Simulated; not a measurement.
# NbCl5 adsorbed on different surfaces

Calculation: PBE-D3(BJ) (plane waves to 420 eV, PAW). Energies are static, against the free molecule and the relaxed surface, one molecule a surface cell, each from one prepared geometry; negative means bound. Cells are small and meshes coarse, so shifts of a tenth of an eV are possible. Spin was allowed only where an open shell was expected (on metallic slabs mostly not); no spin-orbit coupling or Hubbard U.

```csv
surface,adsorption energy (eV),of which D3 dispersion (eV)
"alpha-Al2O3(0001), fully hydroxylated",-0.95,-1.04
beta-cristobalite SiO2(111) with single silanols,-0.97,-0.64
beta-cristobalite SiO2(100) with geminal silanols,-1.11,-0.61
Si(111):H with two OH,-0.97,-0.83
```

**Question.** By what factor does the residence time at 573 K on the strongest binder exceed that on the weakest, for equal prefactors?

**Answer.** Residence times go as exp(-E_ads / kT) with kT = 0.0494 eV, so the ratio is exp((1.11 - 0.95) / 0.0494) = about 10^1.4, for beta-cristobalite SiO2(100) with geminal silanols over alpha-Al2O3(0001), fully hydroxylated. The energy difference is hardly larger than the shifts possible here, so the factor is only a rough guide, and the three weaker binders can't be ranked. On the hydroxylated alumina, the molecule is bound only through the dispersion term.

Here NbCl5 is the monomer. The cristobalite slab is an idealised model of a hydroxylated silica surface, not a relaxed bulk phase.
